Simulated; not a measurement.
A computed series for Ru: point defects

Consider a 16-atom supercell of Ru in the hcp (Mg type) structure (space group P6_3/mmc, No. 194; a = 2.722 Å, c = 4.291 Å) at its relaxed geometry.

One neutral defect a cell, atoms relaxed at fixed cell.

Method: Kohn–Sham DFT with the PBE functional, run with PAW and 420 eV plane waves, without spin-orbit coupling.

```json
[
 {"variant": "perfect supercell", "pressure": "0.0 GPa", "largest displacement of a host atom from its site in the perfect cell": "–"},
 {"variant": "Ru vacancy, symmetric start", "pressure": "-5.7 GPa", "largest displacement of a host atom from its site in the perfect cell": "0.07 Å"},
 {"variant": "Ru interstitial (started 1.90 Å from the nearest host atom), symmetric start", "pressure": "38.3 GPa", "largest displacement of a host atom from its site in the perfect cell": "0.60 Å"},
 {"variant": "H interstitial (started 1.61 Å from the nearest host atom)", "pressure": "___", "largest displacement of a host atom from its site in the perfect cell": "___"},
 {"variant": "H interstitial (started 1.90 Å from the nearest host atom)", "pressure": "3.2 GPa", "largest displacement of a host atom from its site in the perfect cell": "0.04 Å"}
]
```

Task: Some entries are withheld; estimate them.

Result: 
- H interstitial (started 1.61 Å from the nearest host atom), pressure: 4.9 GPa
- H interstitial (started 1.61 Å from the nearest host atom), largest displacement of a host atom from its site in the perfect cell: 0.09 Å

In so small a cell the defect repeats every few ångströms: this is an ordered compound, not a dilute defect. Defects with a symmetric start kept the site's symmetry and may sit on a saddle; the others started slightly shaken. The final runs are not spin-polarised.
